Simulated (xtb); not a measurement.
xtb 6.7.1, GFN2-xTB: Fe(nacnac)2(NH3)2, charge 0, multiplicity 5, 53 atoms. The geometry is a generated start, not checked to be a minimum at this level.

```json
{
 "method": "GFN2-xTB",
 "--acc": "1 (default)",
 "--etemp (K)": "300 (default)",
 "detailed input (--input)": "none: ANC optimiser, Lindh (1995) Hessian, microcycle=20, maxdispl=1.0, hlow=0.01 (default)",
 "basis_functions": "122",
 "valence_electrons": "126"
}
```

Charge 0 and multiplicity 5 are set for this test and not shown to be the ground state. GFN-xTB has no spin term: --uhf 4 sets the occupations alone.

The structure is relaxed from this start with --opt LEVEL for the levels crude, sloppy, loose, lax, normal, tight, vtight, extreme, once each. Up to the end of the extreme run atoms move by at most 0.95 Å along an axis.

Task: Choose the cheapest level whose final energy lies within 5 meV of that of extreme.

Result: tight: 47 cycles against 68, ending 0.46 meV above.

```
level    cycles  energy above the extreme run (meV)  gradient norm (eV/Å)
-------  ------  ----------------------------------  --------------------
crude         1                                  68                  0.11
sloppy        1                                  68                  0.11
loose         1                                  68                  0.11
lax           1                                  68                  0.11
normal       10                                  64                 0.021
tight        47                                0.46                 0.012
vtight       68                          under 0.01                0.0057
extreme      68                                   —                0.0057
```
